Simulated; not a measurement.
How well does each level of theory give the bulk modulus B0 of white tin (β-Sn)?

Reference value: 57.0 GPa (measured, temperature not stated, no zero-point or thermal correction; as tabulated in Chen et al. (2023), arXiv:2209.05059).

```tsv
level (code)	value (GPa)	cell (Å³/atom)
LDA	60.0	26.17
PBE	47.6	28.41
PBE+SOC	47.3	28.41
PBEsol-D3(BJ)	___	25.76
rVV10	43.9	29.43
r²SCAN	___	27.59
r²SCAN+rVV10	57.4	27.13
```

### Question
Fill in the missing entries.

### Answer

- PBEsol-D3(BJ), value (GPa): 63.0
- r²SCAN, value (GPa): 54.2

Differences against the reference: LDA +5.3 %, PBE -16.5 %, PBE+SOC -17.0 %, PBEsol-D3(BJ) +10.5 %, rVV10 -23 %, r²SCAN -4.9 %, r²SCAN+rVV10 +0.7 %.

The reference's temperature isn't stated, so close values are not ranked against it. Off by more than 20 % (a bound picked here): rVV10 (-23 %).

The measured value isn't corrected to a static lattice, so vibrations enter the comparison. A static lattice is as a rule stiffer than a warm one, by over a tenth in soft solids.  Each level is taken at its own relaxed cell. Cutoffs differ between the levels. The program's density-functional and Hartree–Fock values are scalar-relativistic unless marked +SOC, with PAW data made under PBE.

Differences are worked out from the printed values.
